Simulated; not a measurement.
# Effective masses and thermopower of KNbO3 (P4mm)

Data:

```
CELL_PARAMETERS angstrom
      3.96942     0.00000     0.00000
      0.00000     3.96942     0.00000
      0.00000     0.00000     4.06696
ATOMIC_POSITIONS crystal
  K  0.50000 0.50000 0.49945
  Nb 0.00000 0.00000 0.01432
  O  0.50000 0.00000 0.97474
  O  0.00000 0.50000 0.97474
  O  0.00000 0.00000 0.47155
```

Level of theory: PBEsol, rigid bands (plane waves, PAW, scalar-relativistic). Geometry: cell and atoms relaxed with PBEsol.

The band gap comes out as 1.57 eV, the electron conductivity mass (300 K, dilute) is 0.28 (x), 0.28 (y), 12.4 (z) mₑ and the effective density of states N_c (300 K) comes out as 2.3e19 cm⁻³. The density-of-states mass, electrons is 0.94 mₑ, the Seebeck coefficient, n-type 1e19 cm⁻³, 300 K is -282 μV/K and the best n-type power factor at 300 K for τ = 10 fs (best axis; densities from 1e16 to 1e21 cm⁻³ tried, whether or not they can be reached) is 15.7 μW/(cm·K²) at 1e20 cm⁻³.

Rigid bands; masses and Seebeck coefficients take one relaxation time τ for all states and one kind of carrier; polarons and phonon drag are left out. Spin-orbit coupling is left out; where it splits the top of the valence band, N_v and the p-type Seebeck coefficient come out somewhat high without it.
